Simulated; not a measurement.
**Alloy series in Cu3N**

Base system: Cu₃N (space group Pm-3m, No. 221).

```xyz
4
Lattice="3.8269 0.0000 0.0000 0.0000 3.8269 0.0000 0.0000 0.0000 3.8269" Properties=species:S:1:pos:R:3 pbc="T T T"
N      0.0000     0.0000     0.0000
Cu     1.9134     0.0000     0.0000
Cu     0.0000     0.0000     1.9134
Cu     0.0000     1.9134     0.0000
```

The other end (x = 1) is Zn₃N (space group Pm-3m, No. 221; a hypothetical phase, not in the database extracts checked): 17.77 Å³/atom, gap zero; this end may not be an ambient phase.

Zn replaces a fraction x of Cu; each row is one arrangement (x, atoms in the cell, starting space group or random), fully relaxed.

All numbers come from PBE, no SOC.

Notes on the quantities. mixing energy: to 0.01 eV only: unlike meshes or grids; against an end that may be hypothetical; deviation of the volume from the linear: Vegard-type) interpolation.

| change | mixing energy | density | shortest interatomic distance | deviation of the volume from the linear |
|---|---|---|---|---|
| base | – | 6.06 g/cm³ | 191.3 pm | – |
| x(Zn) = 0.333, 4 atoms, P4/mmm | +0.05 eV/atom | 5.59 g/cm³ | 192.0 pm | +0.5 % |
| x(Zn) = 0.667, 8 atoms, P4/mmm | +0.05 eV/atom | 5.20 g/cm³ | 196.8 pm | +0.6 % |
| x(Zn) = 0.667, 8 atoms, P4_2/mmc | 0.00 eV/atom | 3.71 g/cm³ | 185.1 pm | +41.2 % |
| x(Zn) = 0.833, 8 atoms, I4/mmm | +0.02 eV/atom | 5.04 g/cm³ | 194.1 pm | +0.5 % |

These are small ordered cells, not random alloys; other orderings at the same x differ. Whether these cells are dynamically stable was not tested. All final runs are without spin polarisation. An odd electron count without spin: ZnCu2N, Zn3N and Zn5CuN2. ZnCu2N, Zn3N, Zn2CuN and Zn5CuN2 have a high density of states at the Fermi level and may be magnetic at this level. Under x(Zn) = 0.667, 8 atoms, P4_2/mmc the cell changed shape so far that it is another structure. The zero or small gap of Cu3N and Zn2CuN can change with the level of theory.
